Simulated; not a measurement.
RuSi (Pm-3m), the program with PBEsol, DFPT electron-phonon coupling, linearised Boltzmann equation: Condition of this run: hydrostatic pressure 30 GPa (the target of the relaxation). phonon-limited resistivity 2.81 μΩ·cm at 300 K, 3.95 μΩ·cm at 400 K, current-weighted mean free path 68 nm, Drude plasma energy 5.87 eV.

**Question.** What Drude relaxation time do resistivity and plasma energy imply?

**Answer.** ω_p = 8.92e15 s⁻¹, so τ = 1/(ε₀ ω_p² ρ) = 50.5 fs, a damping ħ/τ of 13.0 meV.

**Question.** Estimate the electronic thermal conductivity at 300 K by the Wiedemann-Franz law (L₀ = 2.44×10⁻⁸ W·Ω/K²).

**Answer.** L₀T/ρ = 2.44×10⁻⁸ × 300/(2.81×10⁻⁸) = 260 W/(m·K). Inelastic scattering puts the true Lorenz number somewhat under L₀ near and below the Debye temperature.

**Question.** What is the classical skin depth at 1 GHz (nonmagnetic, μ₀ = 1.257×10⁻⁶ H/m)?

**Answer.** δ = √(ρ/(π f μ₀)) = 2670 nm.

A metal at this level (no band gap). Only scattering by harmonic phonons is included (no impurities, grain boundaries, electron-electron scattering or thermal expansion). Spin-orbit coupling is left out. Halving the electron mesh (28x28x28) moves the resistivity by up to 6 % at 300 K, the mean free path by up to 4 %. Smearing 0.20 eV; phonons on a 5x5x5 q mesh, which this run doesn't test.

Computed structure with no diffraction record at hand here (it may be known, metastable or hypothetical): RuSi (Pm-3m).
